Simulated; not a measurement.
The parent structure is Li2O2 (space group P6_3/mmc, No. 194; a = 3.123 Å, c = 7.565 Å; with O–O pairs, as in a peroxide).

Modification: cell and atoms relaxed at a pressure of 0.7 GPa.

Levels (PAW): PBEsol (420 eV, no SOC); PBEsol+SOC (420 eV, noncollinear with spin-orbit coupling).

The geometry is relaxed with PBEsol.

| Item | Value |
|---|---|
| PBEsol band gap | 2.21 eV |
| PBEsol pressure | 0.70 GPa |
| PBEsol electron mass | 0.42 mₑ along c, 2.2 mₑ across (at Γ) |

Task: What does PBEsol+SOC give at this geometry for the band gap, valence-band top at Γ, pressure and electron mass?

Result: The band gap stays 2.21 eV; the valence-band top at Γ (three highest Kramers pairs, from the VBM) is 0.00, -0.03, -0.28 eV; the pressure remains 0.70 GPa; the electron mass is still 0.42 mₑ along c, 2.2 mₑ across (at Γ).

Single points use the geometry relaxed with PBEsol. The spin-orbit shifts are approximate. Load acts through the strain it causes; cell and atoms are relaxed under it. Effective masses come from finite differences of ±0.01 Å⁻¹. Whether these cells are dynamically stable was not tested.
